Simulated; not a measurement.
Start from Mg2Si (space group Fm-3m, No. 225).

```xyz
3
Lattice="0.0000 3.1824 3.1824 3.1824 0.0000 3.1824 3.1824 3.1824 0.0000" Properties=species:S:1:pos:R:3 pbc="T T T"
Si     0.0000     0.0000     0.0000
Mg     1.5912     1.5912     1.5912
Mg     4.7736     4.7736     4.7736
```

Cartesian axes are those of the cell as printed.

The values are results of PBE, PAW, 420 eV (spin-orbit coupling left out), not measurements.

Before the change:

- Pressure: 0.00 GPa
- Shortest interatomic distance: 275.6 pm

Perturbation: biaxial strain +1.22 %, plane normal [110], relaxed out of plane (Cartesian); in-plane vectors clamped, the third vector and the atoms free.

**Question.** What happens to the pressure?

**Answer.** The pressure (mean of the normal stresses, compression positive) goes from zero to -1.00 GPa.

**Question.** What does the calculation give for the out-of-plane strain after the change?

**Answer.** The out-of-plane strain amounts to -0.49 %.

**Question.** Estimate the effect on the shortest interatomic distance.

**Answer.** The shortest interatomic distance increases by 0.5 pm (275.6 pm → 276.1 pm).

A biaxial case was relaxed in a doubled cell and then solved in the primitive one. No phonon test of stability was made.
